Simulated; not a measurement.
A self-consistent single point of FeRh (P4mm, 2 atoms in the cell) with the unnamed code.

Level of theory: LDA (PW92), default PAW files made with PBE (plane waves; the unnamed code).

The change in words: lattice scaled by 0.98; basis.ecutwfc: 420 eV → 505 eV. Reference geometry:
```yaml
crystal:
  lattice:
    - [3.00705, 0.00000, 0.00000]
    - [0.00000, 3.00705, 0.00000]
    - [0.00000, 0.00000, 3.00705]
  atoms:
    - { symbol: Fe, position: [0.00000, 0.00000, 0.01663], spin: 4.0 }
    - { symbol: Rh, position: [0.50000, 0.50000, 0.50000], spin: 1.0 }
```
(The spins are starting values, not results.)

Reference input (self-consistent single point, DFT, LDA (PW92), plane waves, default PAW files made with PBE): basis.ecutwfc = 420 eV; kpoints.mp_grid.grid = 9 9 9; hamiltonian.xc = lda; hamiltonian.pseudopotentials = {kind: paw} (the program's default PAW files); magnetization.spin_polarized = true; scf.occupations.method = gaussian; scf.occupations.width = 0.1 eV. This run's input differs from it in these lines:

Unnamed-code input:
```diff
@@ -3,5 +3,5 @@
   lattice:
-    - [3.00705000, 0.00000000, 0.00000000]
-    - [0.00000000, 3.00705000, 0.00000000]
-    - [0.00000000, 0.00000000, 3.00705000]
+    - [2.94690900, 0.00000000, 0.00000000]
+    - [0.00000000, 2.94690900, 0.00000000]
+    - [0.00000000, 0.00000000, 2.94690900]
   atoms:
@@ -10,3 +10,3 @@
 basis:
-  ecutwfc: 420.0
+  ecutwfc: 505.0
 kpoints:
```

Output (repeated stretches shortened):

```
SCF iter   1: F=—  HF=-10699.357918 eV  |F-HF|=—  |Δ(HF+E_count)|=         —  Δρ=7.74e-2 (↑7.74e-2 ↓6.85e-2)  dr2=3.26e0  dr2_m=4.91e-1  M=4.065 μB ∫|m|=4.070 μB  β_m=0.30  ethr=3.10e-3  ⟨swp⟩=4.9  Hψ=13274  notcnv=0
Mixer restart at iter 1: flushing history
all-band conjugate gradients solve this SCF's bands
preconditioner: auto → none
   [... lines left out ...]
SCF iter  10: F=—  HF=-10698.356659 eV  |F-HF|=—  |Δ(HF+E_count)|=   8.58e-8  Δρ=1.41e-5 (↑9.64e-6 ↓1.41e-5)  dr2=4.30e-8  dr2_m=2.75e-8  M=4.152 μB ∫|m|=4.187 μB  β_m=0.84  ethr=9.19e-10  ⟨swp⟩=2.3  Hψ=5255  notcnv=0  defer=192
SCF iter  11: F=-10698.356659 eV  HF=-10698.356659 eV  |F-HF|=3.10e-8  |Δ(HF+E_count)|=   9.00e-9  Δρ=7.32e-6 (↑4.12e-6 ↓7.32e-6)  dr2=3.52e-8  dr2_m=2.55e-9  M=4.152 μB ∫|m|=4.187 μB  ethr=1.30e-10  ⟨swp⟩=5.2  Hψ=12075  notcnv=0
SCF 1 converged in 11 iterations: F = -10698.356659 eV  dr2 = 3.52e-8
Magnetization: 4.1522 μB (18.5761 up, 14.4239 down)
Absolute magnetization: 4.1871 μB (∫|ρ↑−ρ↓|, with the PAW one-centre terms)
Spin contamination: 0.0394 ħ² per cell (⟨S²⟩ above its minimum at these occupations)
Per-site moments (μB) at R_I (Å): [(3.0692146603681043, 1.0412012771039156), (1.00663648824116, 1.0412012771039156)]
Free energy (F): -10698.356659 eV
Internal energy: -10698.344335 eV  (E = F + TS)
E sigma→0 (E₀):  -10698.350497 eV
Entropy (-TS):   -0.012324 eV (-6.162 meV/atom)
Fermi energy:    20.217686 eV
--- Forces (eV/Å), atoms counted from 1 ---
  atom   1  Fe    -0.00000000     0.00000000    -0.24832111
  atom   2  Rh     0.00000000     0.00000000     0.24834614
--- Stress (GPa, compression-positive) ---
       -2.576862       0.000000      -0.000000
        0.000000      -2.576862       0.000000
        0.000000       0.000000      -2.714430
  P = ⅓ Tr σ = -2.6227 GPa (-26.227 kbar)
  The stress holds the Pulay correction. Without it, at fixed plane waves, as pw.x and ABINIT print it: P = -2.6515 GPa
```

The run converged in 11 iterations. Against the reference run the free energy falls by 45.0 meV/atom, the pressure goes from -14.35 to -2.62 GPa, the largest force goes from 0.196 to 0.248 eV/Å and the size of the net moment goes from 2.14 to 2.08 μB/atom.

The starting cell comes from a database of computed structures (which also holds hypothetical and non-ambient phases and stackings), without a prior relaxation at this level. Its lattice was rescaled by up to half a per cent. One atom was moved a little off its site on purpose. For this run, on top of that: lattice scaled by 0.98. The magnetic order is ferromagnetic, as reached from the typed start. FeRh's low-temperature order is antiferromagnetic between neighbouring Fe atoms, which this cell with a single Fe atom cannot hold. The unnamed code's pressure includes its estimate of the finite-basis (Pulay) stress.
